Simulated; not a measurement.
A 95-atom cell of C vacancy in 4H silicon carbide, charge +2, off equilibrium (a step of a relaxation). All values below come from PBE, PAW (plane waves to 420 eV). 2×2×2 shifted k-points, no spin polarisation. The relaxation began from host sites, with small random moves.

```
95
Lattice="9.282 0.000 0.000 0.000 10.718 0.000 0.000 0.000 10.129" Properties=species:S:1:pos:R:3 pbc="T T T"
Si     0.007     0.007     5.106
Si     0.003     0.005     9.976
Si    -0.026     1.930     2.586
Si    -0.003     3.582     7.597
Si     1.557     0.893     7.599
Si     1.566     2.680     5.070
Si     1.573     2.721    10.113
Si     1.551     4.478     2.549
C      0.001     0.008     6.972
C      0.000     1.777     4.450
C     -0.009     3.577     9.493
C      1.561     0.885     9.503
C      1.580     2.667     1.881
C      1.546     2.678     6.972
C      1.547     4.460     4.442
Si     0.000     5.356     5.064
Si    -0.006     5.370    10.117
Si     0.015     7.134     2.539
Si     0.001     8.931     7.572
Si     1.550     6.248     7.592
Si     1.545     8.024     5.082
Si     1.550     8.044    10.123
Si     1.641     9.752     2.596
C     -0.003     5.346     1.890
C     -0.001     5.362     6.966
C     -0.002     7.138     4.440
C      0.005     8.898     9.518
C      1.547     6.242     9.501
C      1.518     8.028     1.894
C      1.550     8.040     6.978
C      1.557     9.834     4.475
Si     3.099     0.007     5.066
Si     3.102    -0.019    10.119
Si     3.097     1.776     2.539
Si     3.095     3.576     7.589
Si     4.640     0.901     7.588
Si     4.637     2.689     5.071
Si     4.644     2.694    10.120
Si     4.639     4.477     2.541
C      3.131     0.034     1.894
C      3.093     0.000     6.970
C      3.095     1.786     4.433
C      3.095     3.571     9.498
C      4.645     0.913     9.482
C      4.658     2.697     1.888
C      4.640     2.684     6.961
C      4.642     4.474     4.439
Si     3.097     5.364     5.071
Si     3.093     5.368    10.125
Si     3.113     7.138     2.549
Si     3.103     8.933     7.603
Si     4.638     6.251     7.596
Si     4.646     8.044     5.069
Si     4.643     8.028    10.126
Si     4.644     9.828     2.531
C      3.092     5.354     1.897
C      3.091     5.365     6.963
C      3.091     7.146     4.446
C      3.094     8.928     9.510
C      4.643     6.252     9.499
C      4.637     8.043     1.897
C      4.637     8.038     6.970
C      4.635     9.830     4.439
Si     6.171     0.014     5.075
Si     6.162    -0.027    10.120
Si     6.154     1.814     2.533
Si     6.186     3.579     7.594
Si     7.736     0.896     7.590
Si     7.707     2.694     5.079
Si     7.750     2.697    10.111
Si     7.736     4.485     2.543
C      6.158     0.001     1.888
C      6.187    -0.001     6.965
C      6.176     1.793     4.434
C      6.187     3.581     9.492
C      7.733     0.907     9.501
C      7.744     2.662     1.889
C      7.736     2.678     6.970
C      7.730     4.471     4.441
Si     6.184     5.358     5.065
Si     6.186     5.363    10.116
Si     6.174     7.141     2.549
Si     6.184     8.929     7.587
Si     7.731     6.249     7.585
Si     7.740     8.038     5.067
Si     7.712     8.018    10.101
Si     7.635     9.759     2.551
C      6.194     5.356     1.892
C      6.192     5.359     6.965
C      6.183     7.150     4.447
C      6.191     8.920     9.499
C      7.736     6.255     9.495
C      7.739     8.046     1.874
C      7.731     8.038     6.963
C      7.740     9.811     4.477
```

### Question
Which atoms (counted from 1) feel the largest forces, and how much energy is released from this step to the end of the relaxation?

### Answer

```json
[
 {"atom": "C40", "Fx": "-1.09", "Fy": "-0.84", "Fz": "-0.13", "size (eV/Å)": "1.38"},
 {"atom": "C95", "Fx": "0.04", "Fy": "0.62", "Fz": "-1.02", "size (eV/Å)": "1.20"},
 {"atom": "Si3", "Fx": "1.00", "Fy": "-0.29", "Fz": "0.07", "size (eV/Å)": "1.05"}
]
```
From this step on, relaxation lowers the energy by 0.33 eV.
